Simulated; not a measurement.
## fluorite (1 1 1) on silicon (1 1 1) (film strained to the substrate, started from cuts of the bulks and a machine-learned relaxation; metallic at this level, with no gap by band count; slabs Si10 and Ca4F8, which can lie off the formulas)

A periodic stack without vacuum, fluorite (1 1 1) on silicon (1 1 1) (film strained to the substrate, started from cuts of the bulks and a machine-learned relaxation; metallic at this level, with no gap by band count; slabs Si10 and Ca4F8, which can lie off the formulas): substrate slab Si10, film Ca4F8, surface cells [[0, -1], [1, -1]] and [[1, 0], [0, 1]], film strained by -0.7 and -0.7 %, outermost planes Si/Si and F/F as cut, which need not be the usual terminations and can put a slab off its formula.

The start was prepared with a machine-learned potential, and the result is one local minimum, with the in-plane cell held and forces under 0.04 eV/Å; the film can end far from its bulk form.

Levels used, each named beside its values: PBE (plane waves to 420 eV, PAW); HSE06 (plane waves to 420 eV, PAW). Geometries and values that name no level are of the first. No spin–orbit coupling; PBE gaps are too small against experiment. Its k-point mesh 7×7×1, Fermi–Dirac width 0.05 eV. HSE06 ran on meshes of its own (6×6×6, 3×3×5); its edges and gaps are taken over the mesh and over extra points off it, mostly where PBE has its edges.

```
Property                                                                                   Result
------------------------------------------------------------------------  -----------------------
interface area                                                                            13.0 Å²
period                                                                                    33.31 Å
heights between the nearest atoms of the two slabs at the two interfaces          3.46 and 3.55 Å
valence offset, film less substrate (PBE)                                                -3.03 eV
valence offset, film less substrate (HSE06 edges on the PBE line-up)                     -4.29 eV
conduction offset (HSE06 edges on the PBE line-up)                                       +3.79 eV
spin-polarised check at this geometry                                     falls back to no moment
```

```
CELL_PARAMETERS angstrom
      3.86787     0.00000    -0.01284
      1.93393     3.34967    -0.02165
      1.03657    -1.52797    33.31288
ATOMIC_POSITIONS crystal
  Si 0.47838 0.24553 0.05697
  Si 0.44400 0.27803 0.12813
  Si 0.76554 0.62334 0.15247
  Si 0.73096 0.65870 0.22369
  Si 0.05256 0.00406 0.24762
  Si 0.01796 0.03945 0.31860
  Si 0.33957 0.38476 0.34252
  Si 0.30496 0.42001 0.41375
  Si 0.62629 0.76562 0.43810
  Si 0.59597 0.79806 0.50919
  Ca 0.42069 0.43139 0.63779
  Ca 0.70717 0.81248 0.73350
  Ca 0.99368 0.19361 0.82981
  Ca 0.28011 0.57472 0.92557
  F  0.09924 0.08576 0.61312
  F  0.74202 0.77691 0.66214
  F  0.38589 0.46694 0.70920
  F  0.02875 0.15787 0.75771
  F  0.67212 0.84837 0.80570
  F  0.31494 0.53933 0.85420
  F  0.95876 0.22935 0.90131
  F  0.60137 0.92048 0.95037
```
